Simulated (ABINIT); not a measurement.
## A short convergence ladder for AlN (F-43m, 2 atoms in the cell)

```xyz
2
Lattice="0.0000 2.2010 2.2010 2.2010 0.0000 2.2010 2.2010 2.2010 0.0000" Properties=species:S:1:pos:R:3 pbc="T T T"
Al     0.0000     0.0000     0.0000
N      1.1005     1.1005     1.1005
```

Base method: PBEsol, norm-conserving pseudopotentials (PseudoDojo nc-sr-04 PBEsol standard) (plane waves; ABINIT).

Base settings: pseudos = [Al.upf, N.upf]; ecut = 42 Ha; occopt = 3; tsmear = 0.05 eV; ngkpt = 8 8 8; nshiftk = 1; shiftk = 0 0 0; potentials = PseudoDojo nc-sr-04 PBEsol standard; nband = 9; kptopt = 1.

**The force threshold of a relaxation**

On AlN (R3m, 2 atoms in the cell): one atom moved by 0.15 angstrom.

In this ladder: ionmov = 3; ntime = 40.

The mesh stays at the base's, so the ladder's end is converged at best in this setting alone.

Only quantities that move along the ladder and can be compared are tabulated.

| tolmxf | largest force left (eV/Å) | relaxation steps |
|---|---|---|
| 0.00389 Ha/bohr | 0.0353 | 3 |
| 0.000972 Ha/bohr | 0.0353 | 3 |
| 0.000389 Ha/bohr | 0.0001 | 4 |
| 9.72e-05 Ha/bohr | 0.0001 | 4 |

Coarsest tolmxf that holds the largest force left within 0.005 eV/Å of the last step, with all finer ones: 0.000389 Ha/bohr; the step before is off by 0.035 eV/Å.

On the base run: the starting cell has typed, rounded lattice constants, without a prior relaxation at this level. Its lattice was rescaled by up to half a per cent. In the base run, with a pressure of about -3 GPa the cell is away from its equilibrium volume at this level.
